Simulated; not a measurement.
A user runs the unnamed code on NaTi3 (P6_3/mmc, 8 atoms in the cell) and asks whether the run is sound. The aim is a self-consistent single point with DFT, PBE, plane waves, default PAW files.

Cell that was meant: a = 6.2801 Å, b = 6.2801 Å, c = 5.0372 Å, α = 90.00°, β = 90.00°, γ = 120.00°.

Part of the input:

```yaml
  occupations:
    method: cold
    width: 0.272
  convergence:
    dr2_threshold: 1.0e-02 eV
output:
  forces: true
  eigenvalues: true
```

Log, with long lists cut:

```
   [... lines left out ...]
Symmetry: 24 space group operations
Space group: P63/mmc (ITA 194), of the structure as read, at distance tolerance 5.6e-5 Å
k-points: 15 of 125
Initial density: superposition of atomic densities (neutral atoms: chi_scale 0, normalization atom), corrected by the library's trained network
Initial wavefunctions: pseudopotential atomic-orbital guess
Eigensolver: davidson
Functional: x = pbe(κ = 0.804, μ = 0.2195149727645171), c = pbe(β = 0.06672455060314922)
SCF iter   1: F=—  HF=-17964.972976 eV  |F-HF|=—  |Δ(HF+E_count)|=         —  Δρ=6.95e-3  dr2=7.27e-2  ethr=1.77e-3  ⟨swp⟩=8.4  Hψ=3665  notcnv=0
all-band conjugate gradients solve this SCF's bands
preconditioner: auto → Kerker (q_TF=auto, 2.449 Å⁻¹)
SCF iter   2: F=—  HF=-17964.970104 eV  |F-HF|=—  |Δ(HF+E_count)|=   2.87e-3  S|Δr|=    0.00e0  Δρ=3.45e-3  dr2=2.15e-2  ethr=8.08e-5  ⟨swp⟩=1.9  Hψ=1034  notcnv=0
SCF iter   3: F=-17964.965124 eV  HF=-17964.967745 eV  |F-HF|=2.62e-3  |Δ(HF+E_count)|=   2.36e-3  S|Δr|=    0.00e0  Δρ=1.16e-3  dr2=4.17e-3  ethr=1.11e-5  ⟨swp⟩=10.0  Hψ=3990  notcnv=0
solved again in the potential of the output density, not every published eigenvalue holds within its bar: 796 eigenvalues moved, the lowest at band 0 …
SCF 1 converged in 3 iterations: F = -17964.965124 eV  dr2 = 4.17e-3
Stability not checked (fill_not_monotonic)
Free energy (F): -17964.965124 eV
Internal energy: -17964.956996 eV  (E = F + TS)
E sigma→0 (E₀):  -17964.962415 eV
Entropy (-TS):   -0.008128 eV (-1.016 meV/atom)
Fermi energy:    8.604383 eV
--- Forces (eV/Å), atoms counted from 1 ---
  atom   1  Ti    -0.00000000     0.52555697     0.00000000
  atom   2  Ti    -0.45514569     0.26277849     0.00000000
  atom   3  Ti    -0.45514569    -0.26277849     0.00000000
   [... lines left out ...]
  atom   8  Na    -0.00000000    -0.00000000     0.00000000
--- Stress (GPa, compression-positive) ---
       -6.290980       0.000000       0.000000
        0.000000      -6.290980      -0.000000
        0.000000      -0.000000      -7.243402
  P = ⅓ Tr σ = -6.6085 GPa (-66.085 kbar)
  The stress holds the Pulay correction. Without it, at fixed plane waves, as pw.x and ABINIT print it: P = -6.6164 GPa
```

Is this run sound? If not, what is wrong?

The results are close to the sound ones and would serve for rough work. The doubtful point is a convergence threshold that is too loose. A loop that stops early leaves an energy error of second order in the density error, but errors of first order in forces and stress. The run converged in 3 iterations without an error; against the sound input the free energy stays essentially unchanged (within 1 meV/atom), the pressure hardly changes (-6.56 to -6.61 GPa) and the largest force goes from 0.514 to 0.526 eV/Å.

The sound input it was made from differs as follows (other fixes are possible):
```diff
-  convergence:
-    dr2_threshold: 1.0e-02 eV
```

With that input, the run converged in 8 iterations: free energy E − TS (on the zero of these files) -17964.9666 eV; Fermi level (on the code's own zero) 8.62 eV; pressure -6.56 GPa; largest force (vector length) 0.514 eV/Å (DFT, PBE, plane waves, default PAW files).

On the sound input: the starting cell was generated: these elements placed on a structure prototype, without a prior relaxation; it need not be a known phase or ordering of this composition. Spin polarisation is off. With a pressure of about -7 GPa the cell is away from its equilibrium volume at this level. The unnamed code's pressure includes its estimates of the finite-basis (Pulay) stress and of the error left by incomplete SCF convergence. In the run with the loose threshold the latter reaches 0.56 GPa in one stress component, so the small change in pressure doesn't show what an uncorrected stress would miss.

Keys are those of the unnamed code.
